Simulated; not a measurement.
**(GaN)7/(InN)7 zinc blende (001) superlattice on GaN (GaN and InN held in this type, which need not be the stable form)**

A (001) superlattice of 7 double layers of GaN and 7 of InN (both in the zinc blende type), in-plane lattice that of GaN; the cell holds Ga7N14In7 (GaN and InN held in this type, which need not be the stable form).

All values below come from PBE (plane waves to 420 eV, PAW). Spin–orbit coupling is left out; PBE gaps are too small against experiment. Its k-point mesh 10×10×1, Fermi–Dirac width 0.01 eV.

| Quantity | Value |
|---|---|
| period | 35.56 Å |
| in-plane lattice vector | 3.216 Å |
| strain of bulk InN held on this lattice, in plane and along the normal | -9.91 %, then +11.13 % |
| PBE gap of the superlattice over the mesh and listed points off it | under 0.05 eV, a closing that PBE's small gaps can cause |

```
CELL_PARAMETERS angstrom
      3.21633     0.00000     0.00000
      0.00000     3.21633     0.00000
      0.00000     0.00000    35.56328
ATOMIC_POSITIONS crystal
  Ga 0.00000 0.00000 0.00406
  N  0.50000 0.00000 0.03611
  Ga 0.50000 0.50000 0.06808
  N  0.00000 0.50000 0.10006
  Ga 0.00000 0.00000 0.13203
  N  0.50000 0.00000 0.16401
  Ga 0.50000 0.50000 0.19598
  N  0.00000 0.50000 0.22795
  Ga 0.00000 0.00000 0.25993
  N  0.50000 0.00000 0.29190
  Ga 0.50000 0.50000 0.32388
  N  0.00000 0.50000 0.35585
  Ga 0.00000 0.00000 0.38790
  N  0.50000 0.00000 0.41951
  In 0.50000 0.50000 0.45933
  N  0.00000 0.50000 0.49875
  In 0.00000 0.00000 0.53817
  N  0.50000 0.00000 0.57763
  In 0.50000 0.50000 0.61708
  N  0.00000 0.50000 0.65653
  In 0.00000 0.00000 0.69598
  N  0.50000 0.00000 0.73543
  In 0.50000 0.50000 0.77488
  N  0.00000 0.50000 0.81433
  In 0.00000 0.00000 0.85379
  N  0.50000 0.00000 0.89321
  In 0.50000 0.50000 0.93263
  N  0.00000 0.50000 0.97245
```
